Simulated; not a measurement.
BeTe (F-43m), PBEsol with spin-orbit coupling, rigid bands run with an electronic-structure code: N_c = 2.45e19 cm⁻³ at 300 K and an electron conductivity mass of 0.363 mₑ.

For 1e17 electrons per cm³ at 300 K, place the Fermi level, estimate the Seebeck coefficient of a parabolic band with constant τ, and give mobility and conductivity for τ = 50 fs.

The level lies k_BT ln(N_c/n) = 0.142 eV below the conduction-band minimum. S ≈ −(k_B/e)[ln(N_c/n) + 5/2] = -689 μV/K, against -683 μV/K from the full bands (mean over directions). μ = eτ/m = 242 cm²/(V·s) and σ = neμ = 3.88 S/cm. τ is assumed, not computed.

Band transport and this doping are assumed; polarons and phonon drag are left out.
